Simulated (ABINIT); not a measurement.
Worked example: relaxation of the atoms of rock-salt MgO with one atom displaced (I4mm, 2 atoms in the cell) in ABINIT.

Level of theory: PBE, norm-conserving pseudopotentials (PseudoDojo nc-sr-05 PBE standard) (plane waves; ABINIT 10.0.3).

Input as run:

```
# MgO, PseudoDojo nc-sr-05 PBE standard
pp_dirpath "./"
pseudos "Mg.upf, O.upf"
acell 5.6086859543 5.6086859543 5.6086859543
rprim
         0.0000000000    0.7071067812    0.7071067812
         0.7071067812   -0.0000000000    0.7071067812
         0.7071067812    0.7071067812   -0.0000000000
natom 2
ntypat 2
znucl 12 8
typat 1 2
xred
         0.0357370000    0.0357370000    0.9642630000
         0.5000000000    0.5000000000    0.5000000000
ecut 84 Ry
occopt 3
tsmear 0.02 eV
nband 13
kptopt 1
ngkpt 8 8 8
nshiftk 1
shiftk 0 0 0
nstep 100
tolvrs 1.0e-10
ionmov 2
ntime 40
tolmxf 0.00389
prtwf 0
prtden 0
enunit 2
```

Log, with long lists cut:

```
--- !BeginCycle
solver: {iscf: 7, nstep: 100, nline: 4, wfoptalg: 0, }
tolerances: {tolvrs: 1.00E-10, }
...

     iter   Etot(hartree)      deltaE(h)  residm     vres2
 ETOT  1  -75.932876701708    -7.593E+01 1.948E-01 5.472E+02
 ETOT  2  -75.941803058600    -8.926E-03 7.164E-02 5.037E+02
 ETOT  3  -76.047476230429    -1.057E-01 3.925E-03 4.767E+00
 ETOT  4  -76.048312203844    -8.360E-04 6.612E-04 1.143E-02
 ETOT  5  -76.048312657552    -4.537E-07 3.088E-04 4.019E-04
 ETOT  6  -76.048312732935    -7.538E-08 3.094E-04 2.411E-05
 ETOT  7  -76.048312735439    -2.503E-09 3.549E-04 4.520E-07
 ETOT  8  -76.048312735466    -2.784E-11 2.105E-04 2.671E-08
 ETOT  9  -76.048312735471    -4.604E-12 5.618E-04 4.518E-10
 ETOT 10  -76.048312735470     1.393E-12 1.844E-04 1.119E-11
 At SCF step   10       vres2   =  1.12E-11 < tolvrs=  1.00E-10 =>converged.

 Cartesian components of stress tensor (hartree/bohr^3)
  sigma(1 1)= -1.93446560E-04  sigma(3 2)=  0.00000000E+00
  sigma(2 2)= -1.93446560E-04  sigma(3 1)=  0.00000000E+00
  sigma(3 3)= -4.88614188E-04  sigma(2 1)=  0.00000000E+00

---OUTPUT-----------------------------------------------------------------------

 Cartesian coordinates (xcart) [bohr]
  3.96593987190672E+00  3.96593987190672E+00  2.83461586404661E-01
  3.96593987190672E+00  3.96593987190672E+00  3.96593987190672E+00
 Reduced coordinates (xred)
  3.57370000000000E-02  3.57370000000000E-02  9.64263000000000E-01
  5.00000000000000E-01  5.00000000000000E-01  5.00000000000000E-01
 Cartesian forces (fcart) [Ha/bohr]; max,rms= 1.95377E-02 1.12801E-02 (free atoms)
   [... lines left out ...]
 At Broyd/MD step   3, gradients are converged :
 Fermi (or HOMO) energy (hartree) =   0.24539   Average Vxc (hartree)=  -0.42097
 Fermi (or HOMO) energy (eV) =   6.67744   Average Vxc (eV)= -11.45511
total_energy        : -7.60508072069576E+01
   [... lines left out ...]
...

     1       -0.014671534774     -0.014671534774      0.014671534774
     2        0.014671534774      0.014671534774     -0.014671534774

-Cartesian components of stress tensor (GPa)         [Pressure=  6.3627E+00 GPa]
- sigma(1 1)= -6.27267263E+00  sigma(3 2)=  0.00000000E+00
- sigma(2 2)= -6.27267263E+00  sigma(3 1)=  0.00000000E+00
- sigma(3 3)= -6.54285298E+00  sigma(2 1)=  0.00000000E+00

 Calculation completed.
```

The run converged. 

Summary of the result:
```
Quantity                                                Value
------------------------------------------------  -----------
Free energy E − TS                                -2069.45 eV
Top of the valence band (on the code's own zero)      4.82 eV
Gap on the k-point mesh                               4.87 eV
Pressure                                             6.36 GPa
Largest force (vector length)                      0.152 eV/Å
Relaxation steps                                            3
```

The starting cell has typed, rounded lattice constants, without a prior relaxation at this level. Its lattice was rescaled by up to half a per cent. For this run, on top of that: one atom moved by 0.15 angstrom. The cell was held fixed. The force threshold is loose (tolmxf 0.00389 Ha/bohr), so the run stopped with a force of 0.152 eV/Å left, before the atoms had fully returned to the ideal rock-salt arrangement. The end is therefore not the minimum.

Cost on one core of a shared machine: roughly 3 min.
